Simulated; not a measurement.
The reference is NiSb in the NiAs type structure (space group P6_3/mmc, No. 194; a = 3.9210 Å, c = 5.0635 Å; not spin-polarised; relaxed with 0.1 eV smearing). Axes: x lies along a and z along c of the hexagonal cell.

Calculations: unnamed code, PBEsol, PAW, cutoff 420 eV, spin-orbit coupling left out.

Before the change:

| Property | Value |
|---|---|
| Shortest interatomic distance | 2.532 Å |

Perturbation: uniaxial strain ε_zz = +4.45 %, all other strain components held at zero; the atoms relax in the strained cell.

**Question.** What does the calculation give for the energy relative to the base after the change?

**Answer.** The energy rises by 19 meV/atom.

**Question.** Predict the new stress.

**Answer.** The stress (xx, yy, zz, yz, xz, xy; compression positive) is (-3.5, -3.5, -7.7, 0.0, 0.0, 0.0) GPa.

**Question.** How does this affect the shortest interatomic distance?

**Answer.** The shortest interatomic distance rises by 0.090 Å, from 2.532 Å (Ni–Ni along c) to 2.622 Å (Ni–Sb). The closest pair changes, because the strain stretches the Ni–Ni distance past the Ni–Sb one.

Stability against distortions was not tested. Seeded moments were not kept for the base. The final runs are not spin-polarised.
